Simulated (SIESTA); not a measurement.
## Converging the SCF threshold: AlN (R3m, 2 atoms in the cell)

```xyz
2
Lattice="0.0000 2.2010 2.2010 2.2010 0.0000 2.2010 2.2010 2.2010 0.0000" Properties=species:S:1:pos:R:3 pbc="T T T"
Al     0.0289     0.0289     0.0289
N      1.1005     1.1005     1.1005
```

Level of theory: SIESTA with GGA PBEsol, numerical atomic orbitals DZP, PseudoDojo PBEsol standard norm-conserving potentials (rewritten from UPF to PSML).

Base settings: XC.functional = GGA; XC.authors = PBEsol; potentials = PseudoDojo PBEsol standard; PAO.BasisSize = DZP; PAO.EnergyShift = 0.01 Ry; MeshCutoff = 300 Ry; kgrid.MonkhorstPack = 7 7 7; OccupationFunction = FD; ElectronicTemperature = 50 meV; MaxSCFIterations = 150.

In this ladder: SCF.DM.Tolerance = default; SCF.DM.Converge = false; SCF.H.Converge = false; SCF.FreeE.Converge = true.

The mesh stays at the base's, so the ladder's end is converged at best in this setting alone.

Only quantities that move along the ladder and can be compared are tabulated.

The starting cell has typed, rounded lattice constants, without a prior relaxation at this level. Its lattice was rescaled by up to half a per cent. One atom was moved a little off its site on purpose. Values carry the incompleteness of an atom-centred basis. Another mesh or the band path of this cell gives a smaller gap, so this value is not converged in the mesh.

| SCF.FreeE.Tolerance | gap on the mesh (eV) |
|---|---|
| 1.0E-01 eV | 3.452 |
| 1.0E-02 eV | 3.452 |
| 1.0E-03 eV | 3.452 |
| 1.0E-04 eV | 3.402 |
| 1.0E-05 eV | 3.402 |
| 1.0E-06 eV | 3.400 |
| 1.0E-07 eV | 3.399 |
| 1.0E-08 eV | 3.399 |
| 1.0E-10 eV | 3.399 |
| 1.0E-12 eV | 3.399 |

Coarsest SCF.FreeE.Tolerance that holds the gap on the mesh within 0.02 eV of the last step, with all finer ones: 1.0E-04 eV; the step before is off by 0.053 eV.
